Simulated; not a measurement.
The parent structure is Bi2Se3 in the Bi2Te3 type structure (space group R-3m, No. 166; a = 4.1443 Å, c = 28.4480 Å (hexagonal axes)).

Now apply this change: a fraction x = 0.333 of the Se sites is given to Te, ordered in a cell of 5 atoms with Te in the middle of each quintuple layer (a hypothetical order, since Se prefers that site; starting symmetry R-3m) and fully relaxed.

Levels (PAW): PBE-D3(BJ) (420 eV, without spin-orbit coupling); HSE06 (420 eV, spin-orbit coupling left out); PBE+SOC (420 eV, noncollinear with spin-orbit coupling).

At the geometry relaxed with PBE-D3(BJ), these levels gave the following band gaps, in shuffled order: (a) 0.15 eV, (b) 0.54 eV, (c) 0.98 eV.

Task: Match each gap to its level.

Result: (a) PBE+SOC; (b) PBE-D3(BJ); (c) HSE06.

Single points use the geometry relaxed with PBE-D3(BJ). Differences between runs with and without spin-orbit coupling are approximate. These are small ordered cells, not random alloys; other orderings at the same x differ. Spin-orbit coupling, missing from the scalar runs, can matter with Bi and Te. Stability against distortions was not tested. Bi2Se3 and Bi2Te3 are narrow-gap semiconductors in experiment too, so a small gap is not in itself a sign of the functional's error.
